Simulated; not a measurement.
Start of a relaxation of (ZnSe)7/(CuI)7 zinc blende (110) superlattice on InP:

```yaml
crystal:
  lattice:
    - [4.21475, 0.00000, 0.00000]
    - [0.00000, 5.95575, 0.00000]
    - [0.00000, 0.00000, 29.08248]
  atoms:
    - { symbol: Zn, position: [0.00000, 0.00000, 0.00000] }
    - { symbol: Se, position: [0.50000, 0.25000, 0.00000] }
    - { symbol: Zn, position: [0.50000, 0.50000, 0.06791] }
    - { symbol: Se, position: [0.00000, 0.75000, 0.06791] }
    - { symbol: Zn, position: [0.00000, 0.00000, 0.13583] }
    - { symbol: Se, position: [0.50000, 0.25000, 0.13583] }
    - { symbol: Zn, position: [0.50000, 0.50000, 0.20374] }
    - { symbol: Se, position: [0.00000, 0.75000, 0.20374] }
    - { symbol: Zn, position: [0.00000, 0.00000, 0.27166] }
    - { symbol: Se, position: [0.50000, 0.25000, 0.27166] }
    - { symbol: Zn, position: [0.50000, 0.50000, 0.33957] }
    - { symbol: Se, position: [0.00000, 0.75000, 0.33957] }
    - { symbol: Zn, position: [0.00000, 0.00000, 0.40749] }
    - { symbol: Se, position: [0.50000, 0.25000, 0.40749] }
    - { symbol: Cu, position: [0.50000, 0.50000, 0.47892] }
    - { symbol: I, position: [0.00000, 0.75000, 0.47892] }
    - { symbol: Cu, position: [0.00000, 0.00000, 0.55386] }
    - { symbol: I, position: [0.50000, 0.25000, 0.55386] }
    - { symbol: Cu, position: [0.50000, 0.50000, 0.62880] }
    - { symbol: I, position: [0.00000, 0.75000, 0.62880] }
    - { symbol: Cu, position: [0.00000, 0.00000, 0.70374] }
    - { symbol: I, position: [0.50000, 0.25000, 0.70374] }
    - { symbol: Cu, position: [0.50000, 0.50000, 0.77869] }
    - { symbol: I, position: [0.00000, 0.75000, 0.77869] }
    - { symbol: Cu, position: [0.00000, 0.00000, 0.85363] }
    - { symbol: I, position: [0.50000, 0.25000, 0.85363] }
    - { symbol: Cu, position: [0.50000, 0.50000, 0.92857] }
    - { symbol: I, position: [0.00000, 0.75000, 0.92857] }
```

These are PBE (plane waves to 420 eV, PAW) values and carry that method's errors. No spin–orbit coupling. Its k-point mesh 6×4×1, Fermi–Dirac width 0.01 eV.

Held fixed: cell quantities a, b, angles; free forces relaxed under 0.02 eV/Å.

What does it relax into, and how much energy is released?

The energy falls by 0.487 eV, and the end has space group Pmm2, which the start had and the run cannot lower.

```yaml
crystal:
  lattice:
    - [4.21475, 0.00000, 0.00000]
    - [0.00000, 5.95575, 0.00000]
    - [0.00000, 0.00000, 29.19696]
  atoms:
    - { symbol: Zn, position: [0.00000, 0.02343, 0.00569] }
    - { symbol: Se, position: [0.50000, 0.24775, 0.99955] }
    - { symbol: Zn, position: [0.50000, 0.50024, 0.06753] }
    - { symbol: Se, position: [0.00000, 0.74181, 0.06822] }
    - { symbol: Zn, position: [0.00000, 0.00022, 0.13615] }
    - { symbol: Se, position: [0.50000, 0.24290, 0.13579] }
    - { symbol: Zn, position: [0.50000, 0.49936, 0.20374] }
    - { symbol: Se, position: [0.00000, 0.74217, 0.20374] }
    - { symbol: Zn, position: [0.00000, 0.00022, 0.27134] }
    - { symbol: Se, position: [0.50000, 0.24290, 0.27170] }
    - { symbol: Zn, position: [0.50000, 0.50024, 0.33996] }
    - { symbol: Se, position: [0.00000, 0.74181, 0.33927] }
    - { symbol: Zn, position: [0.00000, 0.02343, 0.40180] }
    - { symbol: Se, position: [0.50000, 0.24775, 0.40794] }
    - { symbol: Cu, position: [0.50000, 0.47868, 0.47441] }
    - { symbol: I, position: [0.00000, 0.75066, 0.48002] }
    - { symbol: Cu, position: [0.00000, 0.99988, 0.55418] }
    - { symbol: I, position: [0.50000, 0.25848, 0.55359] }
    - { symbol: Cu, position: [0.50000, 0.49870, 0.62863] }
    - { symbol: I, position: [0.00000, 0.75757, 0.62894] }
    - { symbol: Cu, position: [0.00000, 0.99978, 0.70374] }
    - { symbol: I, position: [0.50000, 0.25807, 0.70374] }
    - { symbol: Cu, position: [0.50000, 0.49870, 0.77886] }
    - { symbol: I, position: [0.00000, 0.75757, 0.77855] }
    - { symbol: Cu, position: [0.00000, 0.99988, 0.85331] }
    - { symbol: I, position: [0.50000, 0.25848, 0.85390] }
    - { symbol: Cu, position: [0.50000, 0.47868, 0.93308] }
    - { symbol: I, position: [0.00000, 0.75066, 0.92747] }
```
